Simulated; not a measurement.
Here is the system:

End structure of the (100) surface of silicon, 2 pairs of surface atoms bonded, Ge on one of 4 atoms under the surface, H on every dangling bond (bottom of the slab: built like the top, H on every dangling bond, free):

```
CELL_PARAMETERS angstrom
      7.73575     0.00000     0.00000
      0.00000     7.73575     0.00000
      0.00000     0.00000    31.50000
ATOMIC_POSITIONS crystal
  Si 0.00000 0.09386 0.30920
  Si 0.00000 0.40619 0.30922
  Si 0.50000 0.09384 0.30922
  Si 0.50000 0.40617 0.30922
  Si 0.24999 0.48674 0.34784
  Si 0.24996 0.01325 0.34782
  Si 0.75001 0.48674 0.34784
  Si 0.75004 0.01325 0.34782
  Si 0.25001 0.24996 0.39502
  Si 0.25002 0.75003 0.38793
  Si 0.74999 0.24996 0.39502
  Si 0.74998 0.75003 0.38793
  Si 0.50000 0.74996 0.43282
  Si 0.50000 0.25005 0.43688
  Si 0.00000 0.75000 0.43282
  Si 0.00000 0.24998 0.43687
  Si 0.50000 0.50000 0.47829
  Si 0.50000 0.00000 0.47829
  Si 0.00000 0.50000 0.47829
  Si 0.00000 0.00000 0.47829
  Si 0.75000 0.00000 0.52171
  Si 0.75000 0.50000 0.52171
  Si 0.25000 0.00000 0.52171
  Si 0.25000 0.50000 0.52171
  Si 0.74963 0.74979 0.56714
  Si 0.74981 0.25014 0.56318
  Si 0.25037 0.74979 0.56714
  Si 0.25019 0.25014 0.56318
  Si 0.00000 0.25067 0.60484
  Si 0.00000 0.74551 0.61167
  Si 0.50000 0.25092 0.60517
  Si 0.50000 0.75114 0.61220
  Ge 0.00000 0.01010 0.65336
  Si 0.00000 0.48520 0.65229
  Si 0.50000 0.01444 0.65247
  Si 0.50000 0.48827 0.65224
  Si 0.25077 0.40810 0.69108
  Si 0.25445 0.09640 0.69203
  Si 0.74923 0.40810 0.69108
  Si 0.74555 0.09640 0.69203
  H  0.00000 0.02532 0.26454
  H  0.00000 0.47481 0.26457
  H  0.50000 0.02530 0.26456
  H  0.50000 0.47473 0.26457
  H  0.25005 0.47904 0.73551
  H  0.25622 0.02872 0.73675
  H  0.74995 0.47904 0.73551
  H  0.74378 0.02872 0.73675
```

Slab: 48 atoms, 15.2 Å thick at the start with caps and adatoms; k 4x4x1, smearing 0.025 eV, dipole-corrected; 8 atoms held, the rest relaxed; start symmetry kept, larger cells not searched; no spin, no spin-orbit, no U. In PBE it is, or lies within 0.01 eV a 1x1 cell of, the lowest of the 3 structures of its composition computed so far; subsurface sites and larger cells were not tried.

Estimate the highest filled level below the top vacuum level that the program with PBE returns for this input.

4.92 eV

Give the gap of the slab on its k-mesh at the level PBE.

1.03 eV
